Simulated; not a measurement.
**Effect of strain tensor (xx, yy, zz, yz, xz, xy) = (+2.07, +0.25, +0.35, −1.04, +0.98, +1.13) % on Mg2Si**

Base system: Mg$_{2}$Si (space group Fm-3m, No. 225; a = 6.326 Å). Axes: x, y, z lie along the cube axes.

Modification: the symmetric strain tensor [0.0207 0.0113 0.0098; 0.0113 0.0025 -0.0103; 0.0098 -0.0103 0.0035]; the atoms relax in the strained cell.

Method: PBEsol, no SOC. Γ-centred 13×13×13 mesh, Fermi–Dirac width 0.05 eV.

```csv
quantity,base,changed,shift
volume per atom,21.10 Å³,21.66 Å³,+0.56 Å³
space group,Fm-3m (No. 225),P-1 (No. 2),–
energy relative to the base (free energy F),0 meV/atom,+7.5 meV/atom,+7.5 meV/atom
"pressure (mean of the normal stresses, compression positive)",0.0 GPa,-1.4 GPa,-1.34 GPa
band gap,0.12 eV,zero,–
"stress (xx, yy, zz, yz, xz, xy; compression positive) (rough)",–,"(-2.4, -0.8, -0.9, 0.9, -0.8, -0.9) GPa",–
```

Without a gap, meshes like the base's 13×13×13 leave anisotropic stresses uncertain by several tenths of a GPa, and small strain energies with them. No phonon test of stability was made. The final runs are not spin-polarised. A zero or small gap of Mg2Si can be the functional's error rather than a property of the material.
